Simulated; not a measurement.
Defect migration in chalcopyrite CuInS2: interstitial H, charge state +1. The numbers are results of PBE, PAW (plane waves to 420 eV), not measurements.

64-site cell at the relaxed PBE lattice, one k-point at (0.250, 0.250, 0.250), smearing 0.05 eV, spin-restricted, no finite-size correction. Energies are static. PBE gaps are too small, and in this host the defect's levels may merge with the bands. The charge state is imposed; whether it is stable for some Fermi level was not computed. Sites that were not tried may lie lower.

Barriers: single points on a 2×2×2 k-point mesh shifted by half a step at the bands' geometries (they differ from the bands' own by up to 0.06 eV, and are uncertain by about as much).

Relaxed starting cell (atoms counted from 1):

```yaml
crystal:
  lattice:
    - [11.16017, 0.00000, 0.00000]
    - [0.00000, 11.16017, 0.00000]
    - [0.00000, 0.00000, 11.22307]
  atoms:
    - { symbol: Cu, position: [0.99802, 0.99977, 0.00088] }
    - { symbol: Cu, position: [0.99681, 0.50008, 0.99933] }
    - { symbol: Cu, position: [0.49736, 0.99781, 0.00079] }
    - { symbol: Cu, position: [0.50467, 0.50884, 0.99269] }
    - { symbol: Cu, position: [0.99767, 0.24958, 0.25218] }
    - { symbol: Cu, position: [0.99855, 0.75023, 0.25100] }
    - { symbol: Cu, position: [0.53279, 0.21378, 0.28372] }
    - { symbol: Cu, position: [0.50022, 0.75041, 0.25054] }
    - { symbol: In, position: [0.23778, 0.23991, 0.99105] }
    - { symbol: In, position: [0.24841, 0.75144, 0.99976] }
    - { symbol: In, position: [0.75066, 0.25046, 0.00118] }
    - { symbol: In, position: [0.74927, 0.75024, 0.99927] }
    - { symbol: In, position: [0.24920, 0.99768, 0.25131] }
    - { symbol: In, position: [0.23719, 0.51083, 0.26003] }
    - { symbol: In, position: [0.75117, 0.99661, 0.25263] }
    - { symbol: In, position: [0.75140, 0.50223, 0.24928] }
    - { symbol: S, position: [0.36959, 0.39403, 0.10623] }
    - { symbol: S, position: [0.38839, 0.87379, 0.12609] }
    - { symbol: S, position: [0.88941, 0.37464, 0.12613] }
    - { symbol: S, position: [0.88830, 0.87389, 0.12516] }
    - { symbol: S, position: [0.12138, 0.35906, 0.37593] }
    - { symbol: S, position: [0.12258, 0.85890, 0.37498] }
    - { symbol: S, position: [0.62570, 0.36423, 0.37743] }
    - { symbol: S, position: [0.62305, 0.85823, 0.37572] }
    - { symbol: S, position: [0.10658, 0.12227, 0.12731] }
    - { symbol: S, position: [0.10518, 0.62590, 0.12208] }
    - { symbol: S, position: [0.61059, 0.12034, 0.12363] }
    - { symbol: S, position: [0.60942, 0.62512, 0.12473] }
    - { symbol: S, position: [0.37247, 0.13730, 0.37965] }
    - { symbol: S, position: [0.37519, 0.64131, 0.37642] }
    - { symbol: S, position: [0.87394, 0.13839, 0.37620] }
    - { symbol: S, position: [0.87426, 0.64000, 0.37645] }
    - { symbol: Cu, position: [0.24719, 0.25224, 0.50251] }
    - { symbol: Cu, position: [0.24794, 0.74975, 0.50128] }
    - { symbol: Cu, position: [0.74776, 0.24790, 0.50040] }
    - { symbol: Cu, position: [0.74919, 0.74993, 0.50160] }
    - { symbol: Cu, position: [0.24858, 0.99931, 0.74993] }
    - { symbol: Cu, position: [0.24739, 0.49945, 0.74992] }
    - { symbol: Cu, position: [0.74994, 0.99927, 0.75109] }
    - { symbol: Cu, position: [0.74871, 0.49990, 0.75049] }
    - { symbol: In, position: [0.99918, 0.99901, 0.50164] }
    - { symbol: In, position: [0.99638, 0.49956, 0.50324] }
    - { symbol: In, position: [0.50037, 0.99688, 0.50417] }
    - { symbol: In, position: [0.49735, 0.50105, 0.50415] }
    - { symbol: In, position: [0.99576, 0.24888, 0.74866] }
    - { symbol: In, position: [0.99848, 0.75033, 0.75080] }
    - { symbol: In, position: [0.49926, 0.25021, 0.75078] }
    - { symbol: In, position: [0.49908, 0.75110, 0.75054] }
    - { symbol: S, position: [0.13794, 0.12502, 0.62564] }
    - { symbol: S, position: [0.13741, 0.62447, 0.62557] }
    - { symbol: S, position: [0.63857, 0.12425, 0.62683] }
    - { symbol: S, position: [0.63845, 0.62527, 0.62628] }
    - { symbol: S, position: [0.37387, 0.10746, 0.87382] }
    - { symbol: S, position: [0.37082, 0.61123, 0.87211] }
    - { symbol: S, position: [0.87265, 0.10906, 0.87527] }
    - { symbol: S, position: [0.87240, 0.60934, 0.87376] }
    - { symbol: S, position: [0.35792, 0.37371, 0.62589] }
    - { symbol: S, position: [0.35732, 0.87324, 0.62502] }
    - { symbol: S, position: [0.85568, 0.37306, 0.62450] }
    - { symbol: S, position: [0.85826, 0.87388, 0.62495] }
    - { symbol: S, position: [0.12074, 0.38919, 0.87338] }
    - { symbol: S, position: [0.12298, 0.89021, 0.87534] }
    - { symbol: S, position: [0.62470, 0.38890, 0.87566] }
    - { symbol: S, position: [0.62360, 0.88992, 0.87553] }
    - { symbol: H, position: [0.42925, 0.31736, 0.18479] }
```
Cell charge +1.

End state 1 differs by these moves (Å; atoms that move under 0.08 Å are left out):

```
atom  element     Δx     Δy     Δz
----  -------  -----  -----  -----
2          Cu  -0.05  -0.06  -0.05
4          Cu  -0.05  -0.07   0.05
6          Cu   0.05  -0.10   0.02
7          Cu  -0.34   0.34  -0.36
8          Cu   0.06   0.07  -0.06
9          In   0.09   0.05   0.04
14         In  -0.49   0.63   0.53
17          S   0.33  -0.34   0.10
21          S  -0.04   0.09   0.03
23          S  -0.03  -0.07  -0.04
26          S  -0.01  -0.02  -0.11
30          S   0.13   0.06  -0.01
42         In  -0.12  -0.05   0.12
59          S  -0.07  -0.07   0.08
65          H  -1.27   1.19  -0.07
```

### Question
Predict the forward and backward barriers to end state 1 from PBE, PAW.

### Answer
forward 0.62 eV, backward 0.11 eV; at the saddle point atom 65 has neighbours S at 1.36 Å. The saddle point's order was not checked.

End state 2 differs by these moves (Å; atoms that move under 0.08 Å are left out):

```json
[
 {"atom": "1", "element": "Cu", "Δx": "0.05", "Δy": "0.10", "Δz": "-0.02"},
 {"atom": "3", "element": "Cu", "Δx": "0.10", "Δy": "-0.06", "Δz": "0.07"},
 {"atom": "4", "element": "Cu", "Δx": "-0.03", "Δy": "-0.04", "Δz": "0.07"},
 {"atom": "5", "element": "Cu", "Δx": "-0.04", "Δy": "0.07", "Δz": "0.05"},
 {"atom": "7", "element": "Cu", "Δx": "-0.36", "Δy": "0.37", "Δz": "-0.33"},
 {"atom": "9", "element": "In", "Δx": "-0.50", "Δy": "-0.65", "Δz": "-0.54"},
 {"atom": "14", "element": "In", "Δx": "0.10", "Δy": "-0.05", "Δz": "-0.03"},
 {"atom": "17", "element": "S", "Δx": "0.31", "Δy": "-0.10", "Δz": "0.33"},
 {"atom": "25", "element": "S", "Δx": "0.00", "Δy": "0.02", "Δz": "0.12"},
 {"atom": "37", "element": "Cu", "Δx": "-0.02", "Δy": "0.08", "Δz": "0.05"},
 {"atom": "45", "element": "In", "Δx": "-0.12", "Δy": "0.08", "Δz": "-0.12"},
 {"atom": "53", "element": "S", "Δx": "0.15", "Δy": "-0.06", "Δz": "0.02"},
 {"atom": "59", "element": "S", "Δx": "-0.06", "Δy": "0.09", "Δz": "-0.08"},
 {"atom": "61", "element": "S", "Δx": "-0.01", "Δy": "-0.08", "Δz": "-0.02"},
 {"atom": "65", "element": "H", "Δx": "-1.32", "Δy": "0.09", "Δz": "-1.24"}
]
```

### Question
What forward and backward barriers to end state 2 does PBE, PAW give?

### Answer
forward 0.63 eV, backward 0.12 eV; at the saddle point atom 65 has neighbours S at 1.37 Å. The saddle point's order was not checked.
